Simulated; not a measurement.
Start of a relaxation of Ga(Sb,P) alloy cell Ga8PSb7 (zinc blende start), prepared with a machine-learned potential:

```
CELL_PARAMETERS angstrom
      0.00000     6.09222     6.09222
      6.09222     0.00000     6.09222
      6.09222     6.09222     0.00000
ATOMIC_POSITIONS crystal
  Ga 0.99829 0.00512 0.99829
  Ga 0.97030 0.00990 0.50990
  Ga 0.99829 0.49829 0.99829
  Ga 0.99829 0.49829 0.50512
  Ga 0.50990 0.00990 0.97030
  Ga 0.50990 0.00990 0.50990
  Ga 0.50512 0.49829 0.99829
  Ga 0.50990 0.47031 0.50990
  Sb 0.12928 0.12072 0.12928
  Sb 0.12928 0.12072 0.62072
  Sb 0.12500 0.62500 0.12500
  Sb 0.12928 0.62928 0.62072
  Sb 0.62072 0.12072 0.12928
  P  0.62500 0.12500 0.62500
  Sb 0.62072 0.62928 0.12928
  Sb 0.62072 0.62928 0.62072
```

Computed with PBE (plane waves to 420 eV, PAW). No spin–orbit coupling. Its k-point mesh 4×4×4, Fermi–Dirac width 0.01 eV.

Held fixed: nothing of the cell; free forces relaxed under 0.03 eV/Å.

### Question
What does it relax into, and how much energy is released?

### Answer
The energy falls by 0.143 eV, and the end has space group F-43m, which the start had and the run cannot lower.

```
CELL_PARAMETERS angstrom
      0.00000     6.12602     6.12602
      6.12602     0.00000     6.12602
      6.12602     6.12602     0.00000
ATOMIC_POSITIONS crystal
  Ga 0.99956 0.00131 0.99956
  Ga 0.97783 0.00739 0.50739
  Ga 0.99956 0.49956 0.99956
  Ga 0.99956 0.49956 0.50131
  Ga 0.50739 0.00739 0.97783
  Ga 0.50739 0.00739 0.50739
  Ga 0.50131 0.49956 0.99956
  Ga 0.50739 0.47783 0.50739
  Sb 0.12505 0.12495 0.12505
  Sb 0.12505 0.12495 0.62495
  Sb 0.12500 0.62500 0.12500
  Sb 0.12505 0.62505 0.62495
  Sb 0.62495 0.12495 0.12505
  P  0.62500 0.12500 0.62500
  Sb 0.62495 0.62505 0.12505
  Sb 0.62495 0.62505 0.62495
```
